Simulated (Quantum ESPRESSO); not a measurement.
A short convergence ladder for CsCdCl3 (Pm-3m, 5 atoms in the cell)

```
CsCdCl3
1.0
    5.28019     0.00000     0.00000
    0.00000     5.28019     0.00000
    0.00000     0.00000     5.28019
Cs Cd Cl
1 1 3
Direct
  0.00000   0.00000   0.00000
  0.50000   0.50000   0.50000
  0.00000   0.50000   0.50000
  0.50000   0.00000   0.50000
  0.50000   0.50000   0.00000
```

Base method: LDA (PZ), GBRV 1.5 ultrasoft (LDA) pseudopotentials (plane waves; Quantum ESPRESSO).

Base settings: ecutwfc = 40 Ry; ecutrho = 200 Ry; occupations = fixed; potentials = {Cs: cs_lda_v1.uspp.F.UPF, Cd: cd_lda_v1.uspp.F.UPF, Cl: cl_lda_v1.4.uspp.F.UPF}; K_POINTS = automatic 2 2 2 0 0 0; nbnd = 25; conv_thr = 1e-09 Ry; mixing_beta = 0.4.

**Zone-centre phonons against the cutoff**

In this ladder: ph.x.tr2_ph = 1e-14; ph.x.fildyn = dyn.G; ph.x.epsil = true; dynmat.x.fildyn = dyn.G; dynmat.x.asr = simple. Moved along: ecutrho.

The mesh stays at the base's coarse, Γ-centred 2×2×2, on which ε∞ and Born charges can come out far too high. The ladder's end is converged at best in the cutoff alone, and its values aren't to be taken as the material's.

Frequencies are those of the unrelaxed cell, without the LO-TO term of polar crystals.

Only quantities that move along the ladder and can be compared are tabulated.

```tsv
ecutwfc	highest zone-centre frequency (cm⁻¹)	lowest optical frequency (cm⁻¹)	largest Born charge (mean of the diagonal) (e)	mean ε∞
20 Ry	194.7	38.4	4.502	4.978
24 Ry	187.6	39.1	3.430	5.066
34 Ry	189.1	40.6	3.186	5.112
40 Ry	189.2	40.7	3.184	5.110
```

Coarsest ecutwfc that holds the lowest optical frequency within 2 cm⁻¹ of the last step, with all finer ones: 24 Ry; the step before is off by 2.2 cm⁻¹.

Coarsest ecutwfc that holds the largest Born charge (mean of the diagonal) within 0.005 e of the last step, with all finer ones: 34 Ry; the step before is off by 0.25 e.

Coarsest ecutwfc that holds the mean ε∞ within 0.02 of the last step, with all finer ones: 34 Ry; the step before is off by 0.044.

On the base run: the starting cell comes from a database of computed structures (which also holds hypothetical and non-ambient phases and stackings), without a prior relaxation at this level. Its lattice was rescaled by up to half a per cent. In the base run, with a pressure of about -3 GPa the cell is away from its equilibrium volume at this level.
